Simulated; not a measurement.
End structure of CO on the 1x1 (0001) surface of corundum (cut with top plane Al), one in a 1x1 cell, started at the site 'bridge O-O (span 2.6 Å)':

Host crystal: corundum, with a band gap (PBE, scalar-relativistic without spin-orbit coupling).

```
CELL_PARAMETERS angstrom
      4.80875     0.00000     0.00000
     -2.40438     4.16450     0.00000
      0.00000     0.00000    27.50000
ATOMIC_POSITIONS crystal
  Al 0.66667 0.33333 0.37743
  O  0.65631 0.68187 0.38078
  O  0.31813 0.97443 0.38078
  O  0.02557 0.34369 0.38078
  Al 0.00000 0.00000 0.41229
  Al 0.33333 0.66667 0.42276
  O  0.31288 0.31024 0.45957
  O  0.99736 0.68712 0.45957
  O  0.68976 0.00264 0.45957
  Al 0.66676 0.33335 0.49220
  Al 0.99998 0.00005 0.50786
  O  0.97671 0.33219 0.54033
  O  0.66748 0.64465 0.54028
  O  0.35535 0.02305 0.54027
  Al 0.33402 0.66702 0.57662
  Al 0.66487 0.33249 0.58691
  O  0.64079 0.99125 0.61957
  O  0.34837 0.35940 0.61938
  O  0.00902 0.65267 0.61886
  Al 0.99933 0.00206 0.62817
  C  0.01880 0.90400 0.70523
  O  0.03729 0.80498 0.74178
```

Slab: 22 atoms, 6.7 Å thick at the start under the adsorbate (thin: gaps and levels are the slab's own); k 6x6x1, smearing 0.01 eV, dipole-corrected; 9 atoms held, the rest relaxed; no symmetry held; no spin, no spin-orbit, no U, no dispersion correction. At the end it is bonded to Al. In PBE it is, or lies within 0.03 eV of, the lowest of the starts that converged.

A negative adsorption energy means that the adsorbate is more stable on the surface than in its reference.

Task: What change of the step from the bottom to the top vacuum level, against the clean slab does the program with PBE give?

Result: -1.76 eV

Task: What highest filled level below the top vacuum level does PBE give?

Result: 4.82 eV

Task: What gap of the slab on its k-mesh does PBE give?

Result: 2.29 eV

Task: What is the computed adsorption energy against CO(g) (PBE)?

Result: -42 kJ/mol
